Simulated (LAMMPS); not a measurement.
SiC (zinc blende) at 300 K and zero pressure, started from the crystal, with several potentials, in cells of their own sizes.

Interatomic potentials used:
- MEAM SiC.meam: classical MD, pair style meam, file SiC.meam (LAMMPS)
- SiC.edip: classical MD, pair style edip/multi, file SiC.edip (LAMMPS)
- SiC.gw: classical MD, pair style gw, file SiC.gw (LAMMPS)
- SiC.vashishta: classical MD, pair style vashishta, file SiC.vashishta (LAMMPS); P. Vashishta, R. K. Kalia, A. Nakano, and J. P. Rino. J. Appl. Phys. 101, 103515 (2007).
- SiCGe.tersoff-Si(D)-C: classical MD, pair style tersoff, file SiCGe.tersoff (SiCGe.tersoff-Si(D)-C) (LAMMPS); Tersoff, Phys Rev B, 39, 5566 (1989)
- SiC_1994.tersoff: classical MD, pair style tersoff, file SiC_1994.tersoff (LAMMPS); Tersoff, Phys Rev B, 49, 16349 (1994)
- SiC_Erhart-Albe.tersoff: classical MD, pair style tersoff, file SiC_Erhart-Albe.tersoff (LAMMPS); Erhart and Albe, Phys Rev B, 71, 035211 (2005)

```json
[
 {"potential": "SiC.edip", "state": "crystal; no diffusion seen in 30 ps", "volume": "10.4052 ± 0.0001 Å³/atom", "first peak of g(r), C-Si": "1.89 Å, height 20.1", "coordination number of C by Si": "4.00 (counted to 2.58 Å)", "mean phonon frequency": "20.4 THz", "rough cost (ms per atom and simulated ps)": "3 to 10"},
 {"potential": "MEAM SiC.meam", "state": "crystal; no diffusion seen in 21 ps", "volume": "10.4555 ± 0.0002 Å³/atom", "first peak of g(r), C-Si": "1.90 Å, height 25.8", "coordination number of C by Si": "4.00 (counted to 2.58 Å)", "mean phonon frequency": "26.3 THz", "rough cost (ms per atom and simulated ps)": "3 to 10"},
 {"potential": "SiC.gw", "state": "crystal; no diffusion seen in 30 ps", "volume": "10.3826 ± 0.0002 Å³/atom", "first peak of g(r), C-Si": "1.89 Å, height 18.2", "coordination number of C by Si": "4.00 (counted to 2.62 Å)", "mean phonon frequency": "17.2 THz", "rough cost (ms per atom and simulated ps)": "3 to 10"},
 {"potential": "SiCGe.tersoff-Si(D)-C", "state": "crystal; no diffusion seen in 30 ps", "volume": "10.2261 ± 0.0001 Å³/atom", "first peak of g(r), C-Si": "1.87 Å, height 18.2", "coordination number of C by Si": "4.00 (counted to 2.54 Å)", "mean phonon frequency": "21.9 THz", "rough cost (ms per atom and simulated ps)": "1 to 3"},
 {"potential": "SiC_1994.tersoff", "state": "crystal; no diffusion seen in 30 ps", "volume": "10.0377 ± 0.0004 Å³/atom", "first peak of g(r), C-Si": "1.86 Å, height 21.9", "coordination number of C by Si": "4.00 (counted to 2.54 Å)", "mean phonon frequency": "24.9 THz", "rough cost (ms per atom and simulated ps)": "3 to 10"},
 {"potential": "SiC_Erhart-Albe.tersoff", "state": "crystal; no diffusion seen in 30 ps", "volume": "10.4142 ± 0.0002 Å³/atom", "first peak of g(r), C-Si": "1.89 Å, height 19.1", "coordination number of C by Si": "4.00 (counted to 2.62 Å)", "mean phonon frequency": "20.2 THz", "rough cost (ms per atom and simulated ps)": "1 to 3"},
 {"potential": "SiC.vashishta", "state": "crystal; no diffusion seen in 30 ps", "volume": "10.4360 ± 0.0002 Å³/atom", "first peak of g(r), C-Si": "1.89 Å, height 17.8", "coordination number of C by Si": "4.00 (counted to 2.62 Å)", "mean phonon frequency": "19.0 THz", "rough cost (ms per atom and simulated ps)": "3 to 10"}
]
```

Costs are rough: whole-run CPU time with set-up and analysis, from shared machines, in bands a factor of about three wide.

Caution: nuclei are classical, which matters for such light atoms.

States go by the mean squared displacement: a species diffuses where it passes 1.5 Å², still rises and gives D over 1e-6 cm²/s; a crystal has left its structure where atoms lie 0.35 Å off their sites on average or a cubic box changes its shape by 3 %, or the axial ratios of another lie 8 % off the starting cell's, which the potential's own relaxation can also do.

Uncertainties are statistical and leave out the potential's own error.
